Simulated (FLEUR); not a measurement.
# A self-consistent single point of WSi2 (I4mm, 3 atoms in the cell) with FLEUR

Level of theory: PBE, all-electron FLAPW (FLEUR), scalar-relativistic valence.

Input as run:

Input of the input generator:

```
WSi2 crystal
&input film=f /
-0.3546645226 0.3546645226 0.8651162655
0.3546645226 -0.3546645226 0.8651162655
0.3546645226 0.3546645226 -0.8651162655
8.5261175162
1.0 1.0 1.0

3
14 0.6714050000 0.6714050000 0.0000000000
14 0.3350000000 0.3350000000 0.0000000000
74 0.0000000000 0.0000000000 0.0000000000

&comp jspins=1 /
&kpt div1=7 div2=7 div3=7 /
&end /
```

```xml
<?xml version="1.0" encoding="UTF-8" standalone="no"?>
<fleurInput fleurInputVersion="0.39">
   <comment>
      WSi2 crystal                                                                                        
   </comment>
   <calculationSetup>
      <cutoffs Kmax="4.5" Gmax="18.0" GmaxXC="18.0" numbands="0"/>
      <scfLoop itmax="80" minDistance="0.00001" maxIterBroyd="40" imix="Anderson" alpha="0.05" precondParam="0.0" spinf="2.0"/>
      <coreElectrons ctail="T" frcor="F" kcrel="0" coretail_lmax="0"/>
      <xcFunctional name="pbe" relativisticCorrections="F"/>
      <magnetism jspins="1"/>
      <soc l_soc="F" theta="0.0" phi="0.0" spav="F"/>
      <expertModes spex="0" secvar="F"/>
      <geometryOptimization l_f="T" forcealpha="1.0" forcemix="BFGS" epsdisp="0.00001" epsforce="0.00001"/>
      <ldaU l_linMix="F" mixParam="0.05" spinf="1.0"/>
   </calculationSetup>
   <cell>
      <bzIntegration valenceElectrons="22.0" mode="hist" fermiSmearingEnergy="0.00367493">
         <kPointListSelection listName="default-1"/>
         <!-- k-points included here -->
         <xi:include xmlns:xi="http://www.w3.org/2001/XInclude" href="kpts.xml"> </xi:include>
      </bzIntegration>
      <!-- symmetry operations included here -->
      <xi:include xmlns:xi="http://www.w3.org/2001/XInclude" href="sym.xml"> </xi:include>
      <bulkLattice scale="1.0">
         <bravaisMatrix>
            <row-1>   -3.0239113985145702     3.0239113985145702     7.3760829448290792</row-1>
            <row-2>    3.0239113985145702    -3.0239113985145702     7.3760829448290792</row-2>
            <row-3>    3.0239113985145702     3.0239113985145702    -7.3760829448290792</row-3>
         </bravaisMatrix>
      </bulkLattice>
   </cell>
   <atomSpecies>
      <species name="Silicon (Si)" element="Si" atomicNumber="14">
         <mtSphere radius="1.79" gridPoints="619" logIncrement="0.018"/>
         <atomicCutoffs lmax="8" lnonsphr="6"/>
         <electronConfig flipSpins="F">
            <coreConfig>(1s1/2) (2s1/2) (2p1/2) (2p3/2)</coreConfig>
            <valenceConfig>(3s1/2) (3p1/2) (3p3/2)</valenceConfig>
            <stateOccupation state="(3p1/2)" spinUp="0.3333333333333" spinDown="0.3333333333333"/>
            <stateOccupation state="(3p3/2)" spinUp="0.6666666666667" spinDown="0.6666666666667"/>
         </electronConfig>
         <energyParameters s="3" p="3" d="3" f="4"/>
      </species>
      <species name="Tungsten (W)" element="W" atomicNumber="74">
         <mtSphere radius="2.68" gridPoints="925" logIncrement="0.015"/>
         <atomicCutoffs lmax="10" lnonsphr="8"/>
         <electronConfig flipSpins="F">
            <coreConfig>(1s1/2) (2s1/2) (2p1/2) (2p3/2) (3s1/2) (3p1/2) (3p3/2) (4s1/2) (3d3/2) (3d5/2) (4p1/2) (4p3/2) (4d3/2) (4d5/2) (4f5/2) (4f7/2)</coreConfig>
            <valenceConfig>(5s1/2) (5p1/2) (5p3/2) (6s1/2) (5d3/2) (5d5/2)</valenceConfig>
            <stateOccupation state="(5d3/2)" spinUp="0.8" spinDown="0.8"/>
            <stateOccupation state="(5d5/2)" spinUp="1.2" spinDown="1.2"/>
         </electronConfig>
         <energyParameters s="6" p="6" d="5" f="5"/>
         <lo type="SCLO" l="0" n="5" eDeriv="0"/>
         <lo type="SCLO" l="1" n="5" eDeriv="0"/>
      </species>
   </atomSpecies>
   <atomGroups>
      <atomGroup species="Silicon (Si)">
         <relPos label="                   1">-.3285950000 -.3285950000 .0000000000</relPos>
         <force calculate="T" relaxXYZ="TTT"/>
      </atomGroup>
      <atomGroup species="Silicon (Si)">
         <relPos label="                   2">.3350000000 .3350000000 .0000000000</relPos>
         <force calculate="T" relaxXYZ="TTT"/>
      </atomGroup>
      <atomGroup species="Tungsten (W)">
         <relPos label="                   3">.0000000000 .0000000000 .0000000000</relPos>
         <force calculate="T" relaxXYZ="TTT"/>
      </atomGroup>
   </atomGroups>
   <output dos="F" band="F" slice="F">
      <checks vchk="F" cdinf="F"/>
      <bandDOS minEnergy="-.5*Htr" maxEnergy="0.5*Htr" sigma="0.015" storeEVData="T"/>
      <vacuumDOS vacdos="F" integ="F" star="F" nstars="0" locx1="0.0" locy1="0.0" locx2="0.0" locy2="0.0" nstm="0" tworkf="0.0"/>
      <unfoldingBand unfoldBand="F" supercellX="1" supercellY="1" supercellZ="1"/>
      <plotting iplot="0" polar="F">
         <plot TwoD="T" vec1="  1.0  0.0  0.0" vec2="  0.0  1.0  0.0" vec3="  0.0  0.0  1.0" zero="  0.0  0.0  0.0" file="plot"/>
      </plotting>
      <chargeDensitySlicing numkpt="0" minEigenval="0.0" maxEigenval="0.0" nnne="0" pallst="F"/>
      <specialOutput eonly="F"/>
      <magneticCircularDichroism mcd="F" energyLo="-10.0" energyUp="0.0"/>
   </output>
  <!-- We include the file relax.xml here to enable relaxations (see documentation) -->
  <xi:include xmlns:xi="http://www.w3.org/2001/XInclude" href="relax.xml"> <xi:fallback/> </xi:include>
</fleurInput>
```

Output, abridged:

```
      Welcome to FLEUR        (www.flapw.de)
      MaX-Release 8.1          (www.max-centre.eu)

 ========== k-point set info ==========
 Selected k-point list: default-1
 k-point list type: mesh
 7 x 7 x 7
 Number of k points: 40

 ------------Calculation Setup---------------------------
           1           2           4           5           8          10          20          40
 Number of basis functions:          457
 Iteration:     1   Distance:      10.48265561 me/bohr^3
 Iteration:     2   Distance:       9.71039538 me/bohr^3
 Iteration:     3   Distance:       4.84799668 me/bohr^3
 Iteration:     4   Distance:       1.28659083 me/bohr^3
 Iteration:     5   Distance:       1.19668012 me/bohr^3
 Iteration:     6   Distance:       0.54419335 me/bohr^3
   [... 7 lines left out ...]
 Iteration:    14   Distance:       0.00035332 me/bohr^3
 Iteration:    15   Distance:       0.00003767 me/bohr^3
 Iteration:    16   Distance:       0.00001520 me/bohr^3
 Iteration:    17   Distance:       0.00001334 me/bohr^3
 Iteration:    18   Distance:       0.00000093 me/bohr^3
 Reset of history

 Run finished successfully
 Stop message:
   Structural relaxation: new displacements generated

[file out, last iteration]
             iter=     19
          p o t e n t i a l   g e n e r a t o r
[...]
          integral of pseudo charge density inside the slab=        0.000000   0.000000
     coulomb potential in the interstitial region:
          density-coulomb potential integrals
          total density-coulomb potenti   -28513.6128704654
          density-effective potential integrals for spin  1
          total density-effective poten   -2.8993562069E+04
          charge density-energy density integrals
          total charge density-energy d   -3.6736301845E+02
 Updated energy parameters for spin:           1
  Atom    1 3s branch from -4.40 to  2.47 htr. ; e_l =  0.0166
  Atom    1 3p branch from -2.77 to  2.94 htr. ; e_l =  0.1703
  Atom    1 3d branch from -9.99 to  3.03 htr. ; e_l =  0.3462
  Atom    1 4f branch from -9.99 to  6.10 htr. ; e_l =  0.5095
  Atom    2 3s branch from -4.39 to  2.48 htr. ; e_l =  0.0164
  Atom    2 3p branch from -2.77 to  2.94 htr. ; e_l =  0.1701
  Atom    2 3d branch from -9.99 to  3.03 htr. ; e_l =  0.3459
  Atom    2 4f branch from -9.99 to  6.10 htr. ; e_l =  0.5091
  Atom    3 6s branch from -2.17 to  1.69 htr. ; e_l =  0.3039
  Atom    3 6p branch from -0.82 to  2.50 htr. ; e_l =  0.4424
  Atom    3 5d branch from -8.01 to  0.84 htr. ; e_l =  0.4566
  Atom    3 5f branch from -0.49 to  2.55 htr. ; e_l =  0.7084
  Atom    3 5s branch from-20.18 to -2.17 htr. ; e_l(l -2.1739
  Atom    3 5p branch from-14.80 to -0.82 htr. ; e_l(l -0.8863
[...]
 fermi energy and band-weighting factors:
at   0.42857   0.57143  -0.42857   k-weight:    0.011662
   18 eigenvalues :
   -2.174167   -0.862068   -0.861141   -0.859412    0.105599    0.150018    0.367440    0.425676
    0.487183    0.500407    0.524003    0.524234    0.585652    0.721808    0.725521    0.753640
    0.820119    0.821368
   [... 2 blocks of this kind left out ...]

[...]
FERMIE:
          first approx. to ef    (T=0)  :   0.536976 htr   (energy of the highest occ. eigenvalue)
          number of occ. states  (T=0)  :        439
          first approx. to seigv (T=0)  :  -4.659151 htr
          sum of weights of occ. states :  11.002915
          sum of semicore charge        :   0.000000 e
FERHIS:  Fermi-Energy by histogram:
          bandgap                     :   0.000265 htr
          charge neutrality (T=0)     :   0.005831    (zero if the highest occ. eigenvalue is "entirely" occupied)
     EF_NEWTON:  Adjust Fermi-Energy by Newton-Method.
               Number of iterations needed  :   4
               The error in the weight is   : -0.48295E-14
               The error in ef is           :  0.10320E-14 htr
     -->  new fermi energy            :   0.536607 htr
          valence charge              :  22.000000 e
          actual charge blw ef-8kt    :  21.492711 e
          actual charge blw ef+8kt    :  22.000000 e
          number of occ. states       :       447
          sum of the valence weights  :   11.000000
          entropy         :   0.120973 *kb htr/K =   0.00000 htr/K
          sum of val. single particle energies:        -4.6620726007 htr
 Direct bandgap for spin            1 :    2.6673847619404945E-002  Htr
 at k-point           27  with k-vector   0.42857142857142855       0.42857142857142855      -0.28571428571428570
          valence density: spin= 1
[...]
     l-like charge
     atom     s        p        d        f        total
 -->  1    0.55377  0.62767  0.08712  0.00495    1.27393
 -->  2    0.55234  0.63322  0.08812  0.00504    1.27914
 -->  3    2.44952  6.50040  3.95417  0.07209   12.99045
          total charge for spin  1=   22.000000
          interst. charge =       6.456490
          mt charge=              1.273925    1.279139   12.990446
          total charge  =   22.000000
          z= 14.     r(1)=  0.264096E-04     dx= 0.018000     m.t.index= 619
               n    l     j    energy       weight
               1.   0.   0.5  -64.9043      2.0000
               2.   0.   0.5   -4.4075      2.0000
               2.   1.   0.5   -2.8080      2.0000
               2.   1.   1.5   -2.7842      4.0000
          atom type    1  (spin 1)
          kinetic energy=  0.285424464306E+03     sum of the eigenvalues= -0.155376409145E+03
          0.01048483  electrons lost from core.
   [... 2 blocks of this kind left out ...]

          total charge for spin  1=  102.000000
          interst. charge =       6.481682
          mt charge=             11.263510   11.268713   72.986096
          total charge  =  102.000000
          zc=   102.000000     qfix=    1.000000
     t o t a l  e n e r g y
          sum of eigenvalues =            -10195.2693639638
          density-coulomb potential int   -28513.6128704654
          density-effective potential i   -28993.5620694694
          charge density-ex.-corr.energ     -367.3630184465
          el.-nucl. inter. diff. m.t.        339.0840072875
          Madelung term for atom type:       -11.9124199980
          el.-nucl. inter. diff. m.t.        339.1125107945
          Madelung term for atom type:       -11.8950048312
          el.-nucl. inter. diff. m.t.      20187.4461890011
          Madelung term for atom type:       -30.9252058731
 ---->    total energy=                   -16746.2520859591 htr
 ---->    (input%tkb*entropy) TS=              0.0004445669 htr
 ---->    free energy=                    -16746.2525305261 htr
      extrapolation for T->0
 ---->    total electron energy=          -16746.2523082426 htr
 ***** TOTAL FORCES ON ATOMS *****
 TOTAL FORCE FOR ATOM TYPE=  1  X=  0.000   Y=  0.000   Z= -4.847
                       FX_TOT= 0.000000 FY_TOT= 0.000000 FZ_TOT=-0.011681
 TOTAL FORCE FOR ATOM TYPE=  2  X=  0.000   Y=  0.000   Z=  4.942
                       FX_TOT= 0.000000 FY_TOT= 0.000000 FZ_TOT= 0.003868
 TOTAL FORCE FOR ATOM TYPE=  3  X=  0.000   Y=  0.000   Z=  0.000
                       FX_TOT= 0.000000 FY_TOT= 0.000000 FZ_TOT= 0.007779
```

The run converged in 18 iterations. FLEUR gives forces in its relaxation mode, with a further iteration, so its stop message speaks of a relaxation.

The starting cell has typed, rounded lattice constants, without a prior relaxation at this level. Its lattice was rescaled by up to half a per cent. One atom was moved a little off its site on purpose. Spin-orbit coupling is off. Spin polarisation is off. Values depend on the basis (sphere radii, cutoffs, local orbitals), which need not be converged. The log's line on a gap gives a spacing of levels on this mesh, which the program prints for metals too.

Cost on one core of a shared machine: roughly 80 s.
